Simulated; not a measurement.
# Amorphous silicon oxide (Si24O47)

A CHGNet melt-quench gave the starting glass, which DFT then relaxed. O atoms were pushed apart under 1.9 Å during the dynamics, to hinder bonds among them. The hot cell started wider than the set density and was brought back towards it in steps. It is the lowest in DFT energy of 2 quenches. It is a model cell: composition and starting density were chosen by hand, and all elements were melted together. No dispersion term was used.

Methods: PBE, scalar-relativistic without spin-orbit coupling; r2SCAN, scalar-relativistic without spin-orbit coupling; HSE06, scalar-relativistic without spin-orbit coupling; PBE0, scalar-relativistic without spin-orbit coupling. Geometry, pressure, stress and energy are those of the PBE run. Its sampling: a 2×2×2 Γ-centred mesh; Fermi-Dirac width 0.02 eV; no spin polarisation. Other functionals are single points at the zone centre (r2SCAN at 500 eV; exact exchange cut at the cell's faces), free to take moments where seeds were set. The usual formal charges leave 2 electrons over, so the level spacing at the Fermi energy parts defect or band states and needn't be the band gap. At PBE the levels at the filled edge of the gap are localised (band-tail or defect states), and the nearest spread-out levels lie 5.3 eV apart at the zone centre.

The number of atoms in the cell is 71 and the density (volume relaxed, without dispersion) is 2.18 g/cm^3. The volume per atom comes out as 15.33 Å^3. The pressure on a 2×2×2 Γ-centred mesh is 0.1 kbar, the largest force and stress component on that mesh (the relaxation ran on the zone centre alone) is 0.17 eV/Å and 0.0 GPa and the energy relative to alpha cristobalite + silicon (lowest mix at this level among the phases computed, not always the ambient ones) is 11.9 kJ/mol of atoms. The level spacing at the Fermi energy on a 2×2×2 Γ-centred mesh (PBE) is 1.46 eV, the level spacing at the Fermi energy at the zone centre (PBE) is 1.63 eV and the level spacing at the Fermi energy at the zone centre (r2SCAN) is 1.93 eV. The level spacing at the Fermi energy at the zone centre (HSE06) is 2.57 eV and the level spacing at the Fermi energy at the zone centre (PBE0) comes out as 3.32 eV.

Bonds are counted up to Si-Si 2.60 Å, Si-O 1.98 Å, O-O 1.58 Å. Two cations that share two anions don't count as bonded, nor two that share one unless they lie closer than Si-Si 2.38 Å.

The mean coordination of Si by anions comes out as 3.96 (1 with 3, 23 with 4), the mean coordination of O comes out as 2.02 (46 with 2, 1 with 3) and the mean Si-O bond is 1.643 Å (spread 0.043 Å, 95 counted). The bond angle at Si is mean 109.2°, spread 5.2°.

Its density started from a set value of 2.19 g/cm³. Cooling (nominally 88 K/ps over its main leg) ran many orders faster than in experiment, which tends to leave more defects and strain. One small periodic cell is one sample of the glass; other quenches scatter about these values. Volume and shape were free in the relaxation. On a 2×2×2 Γ-centred mesh force components of up to 0.17 eV/Å stay, since the relaxation ran on the zone centre alone.
